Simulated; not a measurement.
**Effect of pressure 7.5 GPa on FeS2**

Take FeS$_{2}$ (space group Pnnm, No. 58; a = 4.4309 Å, b = 5.4005 Å, c = 3.3793 Å; non-magnetic) as the base.

Perturbation: a hydrostatic pressure of 7.5 GPa.

Level of theory: r2SCAN, scalar-relativistic without spin-orbit coupling. Settings: 8×6×10 k-points, 0.05 eV Fermi–Dirac smearing.

| quantity | base | changed | shift |
|---|---|---|---|
| volume per atom | 13.48 Å³ | 12.90 Å³ | -0.58 Å³ |
| density | 4.93 g/cm³ | 5.15 g/cm³ | +0.22 g/cm³ |
| shortest interatomic distance | 4.189 bohr | 4.130 bohr | -0.0582 bohr |
| enthalpy H = E + PV relative to the base's energy | – | +0.62 eV/atom | – |
| band gap | 1.35 eV | 1.41 eV | +0.06 eV |
| gap character | indirect, Γ–X (89 % along) → T | indirect, Γ–X (89 % along) → Y–Γ (43 % along) | – |
| smallest direct gap | 1.66 eV | 1.73 eV | +0.07 eV |
| electron mass | – | 1.4 mₑ along a, 2.7 mₑ along b, 0.57 mₑ along c (off the special points) | – |

Load acts through the strain it causes; cell and atoms are relaxed under it. Masses are band curvatures over ±0.01 Å⁻¹ around the edge. Stability against distortions was not tested. No other phases were tried under pressure. Starting moments died away, wholly or in part, for the base; another magnetic solution may exist. All final runs are without spin polarisation.
